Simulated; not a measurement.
Formation energy of the localised charge states of Al_Si in alpha quartz (start: the Si site; 243-site cell, Γ-point sampling) against the Fermi level, Si-rich (Δμ(Si) = 0.00 eV, Δμ(Al) = -1.20 eV, bounded by corundum; only phases computed here count, gases as isolated molecules at 0 K). Computed with PBE, PAW (plane waves to 420 eV).

Charges with a result: +1, 0, −1. Others weren't obtained, and one of them could lie lower, also by skipping a charge.

Details: 243-site cell; Γ-point k-points; host gap 5.68 eV; charged states image-corrected; finite-size errors of tenths of an eV; flagged in the runs: a host whose relaxation on this sampling wasn't shown to rest, a strain field that reaches the edge of the cell, zone-centre sampling.

Left out: charge +1 (carrier in host band states).

| E_F − E_VBM (eV) | q = 0 | q = −1 |
|---|---|---|
| 0.00 | 3.64 | 4.38 |
| 0.71 | 3.64 | 3.67 |
| 1.42 | 3.64 | 2.96 |
| 2.13 | 3.64 | 2.25 |
| 2.84 | 3.64 | 1.54 |
| 3.55 | 3.64 | 0.83 |
| 4.26 | 3.64 | 0.12 |
| 4.97 | 3.64 | -0.59 |
| 5.68 | 3.64 | -1.30 |

Crossings of the lowest lines: (0/−1) at 0.75 eV.
